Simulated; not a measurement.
The (111) surface of rock-salt TaC in its 1x1 cell (cut with top plane Ta, bottom plane C), outermost plane spacing 1.14 Å in the ideal cut

Computed with r2SCAN, at the PBE geometry (plane waves to 500 eV, PAW).

Set-up: 10 atoms, C5Ta5, 11.3 Å thick at the start; mesh 14x14x1; 0.1 eV smearing; dipole correction on; single point; on the structure that PBE left under its start's symmetry; no spin, no spin-orbit, no U.

```
Item                                                                        Value
-----------------------------------------  --------------------------------------
surface energy (mean of two unlike faces)                              4.27 J/m^2
work function of the top face                                             4.81 eV
cost                                       about 27 core-seconds (a rough figure)
```
